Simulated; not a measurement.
System: MgO₂H₂ (P-3m1, No. 164). Method: BLYP (PAW).

Numerical settings: plane-wave cutoff 520 eV, 12×12×8 k mesh (along the axes of the cell as run), Fermi–Dirac smearing 0.01 eV, scalar-relativistic PAW data made under PBE.

Cell (relaxed at this level):

```
CELL_PARAMETERS angstrom
      1.60460    -2.77924     0.00000
      1.60460     2.77924     0.00000
      0.00000     0.00000     5.09895
ATOMIC_POSITIONS crystal
  Mg 0.00000 0.00000 0.00000
  H  0.33333 0.66667 0.39346
  H  0.66667 0.33333 0.60654
  O  0.33333 0.66667 0.20407
  O  0.66667 0.33333 0.79593
```

Q: Estimate the bulk modulus and band gap that the calculation returns.

A: 
- bulk modulus = 14.9 GPa
- band gap = 3.94 eV (direct)

Note: the cell is over a tenth larger than the published one: the level's own overestimate first of all, though another phase or state, or a fault of the published cell, is possible; the bulk modulus comes from volumes at which shape and atoms were relaxed.

The computed numbers hold no vibrational or temperature effects.

The result took about 14 core-minutes (a rough figure).
